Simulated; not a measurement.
Al vacancy + 1 H in wurtzite AlN (start: the Al site; 1 H on the vacancy's neighbours; 96-site cell, 2×2×2 shifted sampling). The numbers are results of PBE, PAW (plane waves to 420 eV), not measurements. Total energies of the localised charge states, counted from that of charge +1, and their image corrections (point charge with alignment); the host's valence-band maximum lies at 6.942 eV on the cells' energy zero and its gap is 4.03 eV.

```tsv
charge	moment (μB)	E − E(first) (eV)	correction (eV)
+1	1.0	0.000	0.024
0	0 in all, 0.49 on one atom	7.093	0.000
−1	1.0	14.544	0.388
−2	not spin-polarised	22.475	1.198
```

Derive the transition levels above the valence-band maximum and say which of them are thermodynamic.

A level is the Fermi energy at which two charges have equal formation energy: ε(q/q′) = [E(q′) + corr(q′) − E(q) − corr(q)] / (q − q′) − E_VBM.
ε(+1/0) = [(7.093 + 0.000) − (0.000 + 0.024)] / 1 − 6.942 = 0.13 eV
ε(0/−1) = [(14.544 + 0.388) − (7.093 + 0.000)] / 1 − 6.942 = 0.90 eV
ε(−1/−2) = [(22.475 + 1.198) − (14.544 + 0.388)] / 1 − 6.942 = 1.80 eV
Thermodynamic levels at least 0.1 eV inside the gap: (+1/0) at 0.13 eV; (0/−1) at 0.90 eV; (−1/−2) at 1.80 eV. Corrections reach 1.20 eV, so the outer levels may be off by several tenths of an eV. Only the charges listed were compared. High-spin states are missing: the neutral cell was started at 2 μB but ended at 0 in all, and charge +1 was started only at 1 μB. A lower high-spin state of either would shift its levels, and (+1/0) lies close to the band edge. The geometries come from one start. Flagged in the runs: a host whose relaxation on this sampling wasn't shown to rest, a strain field that reaches the edge of the cell.
